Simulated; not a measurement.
One structure in several materials: (110) film, 6 layers, bare, biaxial strain +1.5 %

Level of theory: PBE (plane waves to 420 eV, PAW).

Model cells with vacuum, each cut from its own PBE crystal and relaxed in the symmetry of the start; in-plane lattice held, smallest surface cell. Spin was allowed only where a name says so.

Scalar-relativistic, no spin-orbit coupling.

```csv
material,gap (eV)
AlAs (zinc blende),?
ZnTe (zinc blende),1.50
AlP (zinc blende),1.38
AlSb (zinc blende),?
```

### Question
Fill in the missing entries.

### Answer

- AlAs (zinc blende), gap (eV): 1.18
- AlSb (zinc blende), gap (eV): 0.86
